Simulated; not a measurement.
Functionals compared on NH2 on the 1x1 (111) surface of rock-salt TiN (cut with top plane N), one in a 2x2 cell, started at the site 'top Ti', in the program (plane waves, PAW). The structure was relaxed with PBE; the other rows are single points on it, each with its references at the same level. Cutoff 420 eV (500 eV for r2SCAN).

Host crystal: rock-salt TiN, a metal or without a clear band gap (PBE).

Slab: 31 atoms, 6.9 Å thick at the start under the adsorbate (thin: gaps and levels are the slab's own); k 5x5x1, smearing 0.1 eV, dipole-corrected; 12 atoms held, the rest relaxed; start symmetry kept, larger cells not searched; spin-polarised, no spin-orbit, no U, no dispersion correction. The starting moment vanished. At the end it is bonded to N + Ti. In PBE it is, or lies within 0.03 eV of, the lowest of the starts that converged. These notes are the PBE run's. r2SCAN: The program's check for a lower electronic state was not made. Adsorption energies are against NH3(g) − ½ H2(g). A negative adsorption energy means that the adsorbate is more stable on the surface than in its reference.

| functional | adsorption energy (eV) | work function of the top face (eV) | magnetic moment of the cell (μB) | rough cost of the single point |
|---|---|---|---|---|
| PBE | 0.58 | 3.69 | 0.00 | – |
| RPBE | ___ | ___ | 0.00 | roughly 12 core-minutes |
| r2SCAN | 0.63 | 3.74 | 0.00 | roughly 21 core-minutes |

Question: Fill in the missing entries.

Answer: 
- RPBE, adsorption energy (eV): 0.89
- RPBE, work function of the top face (eV): 3.57

The program is a quantum-chemistry and plane-wave code.
